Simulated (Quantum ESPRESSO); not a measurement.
# Quick settings and what they miss: SnTe (Fm-3m, 2 atoms in the cell)

Self-consistent single point.

```yaml
crystal:
  lattice:
    - [0.00000, 3.22150, 3.22150]
    - [3.22150, 0.00000, 3.22150]
    - [3.22150, 3.22150, 0.00000]
  atoms:
    - { symbol: Sn, position: [0.00000, 0.00000, 0.00000] }
    - { symbol: Te, position: [0.50000, 0.50000, 0.50000] }
```

Computed with PBE, PSlibrary PAW (PBE) pseudopotentials (plane waves; Quantum ESPRESSO 7.5).

Base settings: ecutwfc = 55 Ry; ecutrho = 330 Ry; occupations = smearing; smearing = gaussian; degauss = 0.0147 Ry; potentials = {Sn: Sn.pbe-dn-kjpaw_psl.1.0.0.UPF, Te: Te.pbe-n-kjpaw_psl.1.0.0.UPF}; K_POINTS = automatic 7 7 7 1 1 1; conv_thr = 1e-09 Ry; mixing_beta = 0.3.

Tight run (finer mesh or higher cutoff; not a proven limit): ecutwfc: 55 Ry → 77 Ry; ecutrho: 330 Ry → 462 Ry; conv_thr: 1e-09 Ry → 7.3e-11 Ry; K_POINTS: automatic 7 7 7 1 1 1 → automatic 10 10 10 1 1 1. It gave top of the valence band (on the code's own zero) 7.12 eV; gap on the k-point mesh 0.44 eV; pressure -0.63 GPa.

Quick runs, as changes from the base:
- A: the base itself
- B: ecutwfc: 55 Ry → 28 Ry; ecutrho: 330 Ry → 168 Ry; degauss: 0.0147 Ry → 0.019992 Ry; K_POINTS: automatic 7 7 7 1 1 1 → automatic 2 2 2 1 1 1
- C: ecutwfc: 55 Ry → 44 Ry; ecutrho: 330 Ry → 264 Ry; conv_thr: 1e-09 Ry → 7.3e-06 Ry; K_POINTS: automatic 7 7 7 1 1 1 → automatic 2 2 2 1 1 1
- D: ecutwfc: 55 Ry → 28 Ry; ecutrho: 330 Ry → 168 Ry; degauss: 0.0147 Ry → 0.0099958 Ry; K_POINTS: automatic 7 7 7 1 1 1 → automatic 8 8 8 1 1 1
- E: ecutwfc: 55 Ry → 33 Ry; ecutrho: 330 Ry → 198 Ry; K_POINTS: automatic 7 7 7 1 1 1 → automatic 6 6 6 1 1 1
- F: ecutwfc: 55 Ry → 33 Ry; ecutrho: 330 Ry → 198 Ry; smearing: gaussian → methfessel-paxton; degauss: 0.0147 Ry → 0.0099958 Ry; conv_thr: 1e-09 Ry → 7.3e-05 Ry; K_POINTS: automatic 7 7 7 1 1 1 → automatic 1 1 1 1 1 1

Energies are extrapolated to zero smearing width, which holds to low order in the width alone (under cold and Methfessel-Paxton smearing the free energy itself is taken).

Dashes: gap of A, no gap found; gap of B, C, F, left out as unsure on this mesh or at this smearing; time of B, C, E, F, under 30 s.

Gaps and the top of the valence band are read on each run's own mesh. The band edges of SnTe lie at or near L, which the shifted 7 7 7 mesh of A holds and the even shifted meshes of the tight run, D and E miss. So the tight run's 0.44 eV is too wide for the true gap at this level, and the gap column mostly shows how near each mesh comes to L.

The count of work is k-points × plane waves × bands × iterations; it is no time. Core times come from one kind of shared machine and are given to one figure; runs under 30 s give none.

The starting cell comes from a database of computed structures (which also holds hypothetical and non-ambient phases and stackings), without a prior relaxation at this level. Its lattice was rescaled by a random factor within 2.5 % of one. Spin-orbit coupling is off. Run A gives no clean gap (levels at the Fermi energy touch, overlap or are partly filled at this smearing), which alone does not show that the compound is a metal.

```
run  energy less tight (meV/atom)  pressure less tight (GPa)  gap on the mesh less tight (eV)  count of work / tight  core time / tight (rough)
---  ----------------------------  -------------------------  -------------------------------  ---------------------  -------------------------
A                            55.6                      -0.60                                –                   0.24                        0.4
B                          7761.3                    -203.46                                –                 0.0036                          –
C                          -222.1                      -2.50                                –                 0.0036                          –
D                          7779.4                    -196.13                            0.085                   0.11                        0.2
E                          1783.9                     -58.56                            0.250                  0.065                          –
F                          5385.6                     -40.48                                –                 0.0014                          –
```

Among the runs at the tight run's level, the energy misses run in size (sign aside) from 55.6 to 7779.4 meV/atom.
